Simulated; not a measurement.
# (CdTe)4/(HgTe)8 zinc blende (111) superlattice on InSb

A (111) superlattice of 4 double layers of CdTe and 8 of HgTe (both in the zinc blende type), in-plane lattice that of InSb; the cell holds Cd4Te12Hg8.

Values marked by level come from PBE (plane waves to 420 eV, PAW); r2SCAN (plane waves to 500 eV, PAW). Geometries and values that name no level are of the first. Scalar-relativistic, without spin–orbit coupling; with elements this heavy it can move edges by tenths of an eV. Its k-point mesh 9×9×1, Fermi–Dirac width 0.01 eV.

period: 46.02 Å
in-plane lattice vector: 4.692 Å
PBE gap of the superlattice over the mesh and listed points off it: under 0.05 eV
r2SCAN gap of the superlattice over the mesh and listed points off it: under 0.05 eV

```xyz
24
Lattice="4.6925 0.0000 0.0000 -2.3462 4.0638 0.0000 0.0000 0.0000 46.0162" Properties=species:S:1:pos:R:3 pbc="T T T"
Cd     0.0000     0.0000    -0.0140
Te     0.0000     0.0000     2.8573
Cd     0.0000     2.7092     3.8040
Te     0.0000     2.7092     6.6723
Cd     2.3462     1.3546     7.6173
Te     2.3462     1.3546    10.4863
Cd     0.0000     0.0000    11.4284
Te     0.0000     0.0000    14.2968
Hg     0.0000     2.7092    15.2579
Te     0.0000     2.7092    18.1354
Hg     2.3462     1.3546    19.0971
Te     2.3462     1.3546    21.9781
Hg     0.0000     0.0000    22.9422
Te     0.0000     0.0000    25.8226
Hg     0.0000     2.7092    26.7881
Te     0.0000     2.7092    29.6676
Hg     2.3462     1.3546    30.6348
Te     2.3462     1.3546    33.5132
Hg     0.0000     0.0000    34.4817
Te     0.0000     0.0000    37.3592
Hg     0.0000     2.7092    38.3288
Te     0.0000     2.7092    41.2058
Hg     2.3462     1.3546    42.1748
Te     2.3462     1.3546    45.0584
```
